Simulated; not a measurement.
Consider the energy of configuration A over configuration B. The value is E(A) − E(B).

Cell A: a layer of MoS2 (R3m), 28 atoms, hexagonal cell of 9.46 Å (77.5 Å²), symmetry P3m1 within 0.02 Å, 4.1 Å thick under 16 Å of vacuum, in-plane vectors held at the crystal's; planes from bottom to top: S9 | Mo9 | S9 | Ru, its two faces unlike (dipole correction applied); added, foreign or displaced atoms, above the top plane: Ru bound to 3 S at 2.19 Å; the host is a cell from a database of computed structures that this text hasn't matched to a measured one; spin state with PBE: net moment 2.0 μB a cell, k-point mesh 4×4×1.
```
CELL_PARAMETERS angstrom
      9.45938     0.00000     0.00000
     -4.72969     8.19206     0.00000
      0.00000     0.00000    20.48547
ATOMIC_POSITIONS crystal
  S  0.11484 0.22409 0.38669
  Mo 0.00018 0.99982 0.46163
  S  0.10888 0.22111 0.53902
  S  0.10918 0.55169 0.38254
  Mo 0.00018 0.33370 0.46163
  S  0.11235 0.55803 0.53633
  S  0.10918 0.89082 0.38254
  Mo 0.00368 0.66851 0.45873
  S  0.11235 0.88765 0.53633
  S  0.44698 0.22729 0.38744
  Mo 0.33149 0.99632 0.45873
  S  0.43110 0.19553 0.54331
  S  0.44698 0.55302 0.38744
  Mo 0.33500 0.33417 0.46526
  S  0.43110 0.56890 0.54331
  S  0.44831 0.89082 0.38254
  Mo 0.33149 0.66851 0.45873
  S  0.44197 0.88765 0.53633
  S  0.77591 0.22409 0.38669
  Mo 0.66630 0.99982 0.46163
  S  0.77889 0.22111 0.53902
  S  0.77271 0.55302 0.38744
  Mo 0.66583 0.33417 0.46526
  S  0.80447 0.56890 0.54331
  S  0.77591 0.88516 0.38669
  Mo 0.66583 0.66500 0.46526
  S  0.77889 0.89112 0.53902
  Ru 0.55556 0.44444 0.58172
```

Cell B: a layer of MoS2 (R3m), 28 atoms, hexagonal cell of 9.46 Å (77.5 Å²), symmetry P3m1 within 0.02 Å, 4.3 Å thick under 16 Å of vacuum, in-plane vectors held at the crystal's; planes from bottom to top: S9 | Mo9 | S9 | Ru, its two faces unlike (dipole correction applied); added, foreign or displaced atoms, above the top plane: Ru bound to 3 S at 2.23 Å; the host is a cell from a database of computed structures that this text hasn't matched to a measured one; spin state with PBE: parallel moments, net moment 2.0 μB a cell, k-point mesh 4×4×1.
```yaml
crystal:
  lattice:
    - [9.45938, 0.00000, 0.00000]
    - [-4.72969, 8.19206, 0.00000]
    - [0.00000, 0.00000, 20.48547]
  atoms:
    - { symbol: S, position: [0.11498, 0.22415, 0.38603] }
    - { symbol: Mo, position: [0.00098, 0.99857, 0.46101] }
    - { symbol: S, position: [0.09685, 0.21509, 0.54222] }
    - { symbol: S, position: [0.11070, 0.55597, 0.38420] }
    - { symbol: Mo, position: [0.00098, 0.33574, 0.46101] }
    - { symbol: S, position: [0.11106, 0.55561, 0.53811] }
    - { symbol: S, position: [0.11070, 0.88806, 0.38420] }
    - { symbol: Mo, position: [0.00000, 0.66667, 0.46154] }
    - { symbol: S, position: [0.11106, 0.88878, 0.53811] }
    - { symbol: S, position: [0.44251, 0.22415, 0.38603] }
    - { symbol: Mo, position: [0.33093, 0.99857, 0.46101] }
    - { symbol: S, position: [0.45157, 0.21509, 0.54222] }
    - { symbol: S, position: [0.44251, 0.55169, 0.38603] }
    - { symbol: Mo, position: [0.33333, 0.33333, 0.46279] }
    - { symbol: S, position: [0.45157, 0.56981, 0.54222] }
    - { symbol: S, position: [0.44465, 0.88899, 0.38448] }
    - { symbol: Mo, position: [0.33093, 0.66569, 0.46101] }
    - { symbol: S, position: [0.44356, 0.88845, 0.53728] }
    - { symbol: S, position: [0.77767, 0.22202, 0.38448] }
    - { symbol: Mo, position: [0.66667, 0.00000, 0.46126] }
    - { symbol: S, position: [0.77822, 0.22310, 0.53728] }
    - { symbol: S, position: [0.77861, 0.55597, 0.38420] }
    - { symbol: Mo, position: [0.66810, 0.33574, 0.46101] }
    - { symbol: S, position: [0.77789, 0.55561, 0.53811] }
    - { symbol: S, position: [0.77767, 0.88899, 0.38448] }
    - { symbol: Mo, position: [0.66810, 0.66569, 0.46101] }
    - { symbol: S, position: [0.77822, 0.88845, 0.53728] }
    - { symbol: Ru, position: [0.33333, 0.33333, 0.59589] }
```

All numbers come from an electronic-structure code, plane waves with PAW, the program's default PAW set, cutoff 420 eV, 500 eV for r2SCAN. The structures are at rest with PBE+D3(BJ), within the held lattices; other levels are single points on them. Neutral cells; Fermi-Dirac smearing of at most 0.05 eV in the solids, energies taken to zero width. The lattices are those relaxed with PBE+D3(BJ), so at other levels the solids can be strained, which adds to the spread. Larger cells are relaxed from a start prepared with the learned potential CHGNet till forces fall under 0.03 eV/Å, which some starts already meet. A dispersion term (D3(BJ), or D4 for r2SCAN) was computed beside these levels and is taken off wherever the name lacks it. No zero-point or thermal terms. No structure search was made; lower ones may exist. No Hubbard U is applied. No search over spin orders was made beyond those shown. Values are for these cell sizes.

### Question
What is the computed value (PBE)?

### Answer
0.66 eV for A less B, so B lies lower.

### Question
What do the other levels give, and how wide is the spread?

### Answer
| Functional | value (eV) | less PBE |
|---|---|---|
| r2SCAN | 0.68 | 0.02 |
| r2SCAN+D4 | 0.67 | 0.01 |

The levels shown span only 0.02 eV, too little to tell them apart.
